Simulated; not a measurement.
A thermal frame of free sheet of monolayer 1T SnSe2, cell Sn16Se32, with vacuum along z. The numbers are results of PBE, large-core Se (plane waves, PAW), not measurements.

```yaml
plane_wave_cutoff: 420 eV
k-points: Γ only
spin: not polarised; no spin-orbit coupling
```

A check of the k-sampling: on the last frame of the same run a denser mesh moved the PBE, large-core Se forces by 0.067 eV/Å rms and the free energy by -1 meV/atom.

```xyz
48
Lattice="15.4740 0.0000 0.0000 -7.7370 13.4009 0.0000 0.0000 0.0000 16.1901" Properties=species:S:1:pos:R:3:forces:R:3 pbc="T T T"
Se   -0.1525    1.9305    9.8612   0.660  -0.701   1.202
Se    1.8375    0.7179    6.8047   0.091  -0.064   0.409
Sn   -0.1147   -0.4766    8.0856   0.108   1.089  -0.181
Se   -1.7808    5.4409   10.8166   1.430  -1.307   0.923
Se   -0.1384    4.3957    7.1549  -0.551  -0.074  -0.167
Sn   -1.8439    3.5132    9.0061   0.804   0.747  -0.661
Se   -3.7404    8.9246   11.2205   0.079  -0.061  -0.756
Se   -2.3224    7.5124    7.3222   0.223  -0.114   1.028
Sn   -3.4122    6.7868    9.7167  -1.859   1.945  -1.275
Se   -5.9974   12.1902   10.4554  -0.198   1.387   0.295
Se   -4.0661   10.5797    7.3939   0.163  -0.042  -0.387
Sn   -5.4784   10.0606    9.4917  -0.187  -2.307   0.100
Se    4.1123    1.9355    9.4466   0.256   0.630   0.958
Se    5.4548    0.1868    6.1583   0.532   0.922   0.396
Sn    4.0694   -0.3767    8.3668  -1.090   0.285  -0.357
Se    2.4489    5.3248    9.9491  -0.257   0.395  -0.222
Se    3.2908    3.6667    6.3508   0.225   0.697  -0.359
Sn    1.8513    3.1348    8.6219   0.545  -0.674  -0.713
Se    0.2919    8.9532    9.8896   0.923  -0.368   0.513
Se    1.5118    7.3281    6.2081   0.122   0.506   0.363
Sn    0.4653    6.6086    8.5650  -0.303   0.279  -0.180
Se   -1.6880   12.2146    9.9731   0.271  -0.140  -0.431
Se   -0.4913   10.7962    6.2727   0.257   0.269   0.527
Sn   -1.6054    9.8678    8.5255  -0.773   0.279  -0.694
Se    7.8818    2.3387    8.8135  -0.058   0.216  -0.104
Se    9.7437    0.6303    5.7049  -0.090   0.284   0.579
Sn    7.6917   -0.0996    7.8229   0.119  -0.650  -0.657
Se    6.5198    5.3443    8.4605  -0.205   0.097  -0.648
Se    7.4048    3.6683    5.1702   0.389   0.329  -0.943
Sn    5.7869    2.9723    7.1127  -0.856  -0.390   0.851
Se    4.1893    9.1391    9.0272  -1.246  -1.560   0.950
Se    5.7464    7.7305    5.3421  -1.151   1.110  -0.539
Sn    3.8342    6.3691    7.3680   0.401  -0.009   0.354
Se    2.0485   12.4624    9.2929  -0.149  -0.610  -0.234
Se    4.0241   11.0803    5.8109  -1.040   0.538  -0.996
Sn    1.9314   10.0660    7.3370   0.326  -0.649   0.403
Se   11.4468    2.4081    8.9332  -1.283  -0.314   0.200
Se   13.6698    0.5565    6.2109   0.293   0.313   0.083
Sn   11.7101   -0.1573    7.7206   0.010   0.418  -0.848
Se    9.6114    5.8958    9.4253  -0.347   0.252   0.061
Se   11.2364    4.9228    5.8784  -0.076   0.257  -0.168
Sn    9.6243    3.0482    6.7718  -0.273  -0.601   0.082
Se    8.2360    7.9408    8.8881   1.373   0.086   0.404
Se    9.9473    6.8916    5.4548  -0.297  -0.414   0.103
Sn    7.4577    6.1886    6.0277   1.129  -1.002   1.224
Se    5.5870   12.0512    9.4079  -0.001  -0.162   0.694
Se    8.0555   10.5637    7.1370   0.472  -0.817  -0.875
Sn    5.6253    9.9484    7.2799   1.089  -0.301  -0.308
```

Problem. At which temperature was this frame sampled?
A. 290 K
B. 500 K
C. 850 K
D. 170 K

Solution. C, 850 K. The rms force component is 0.69 eV/Å.
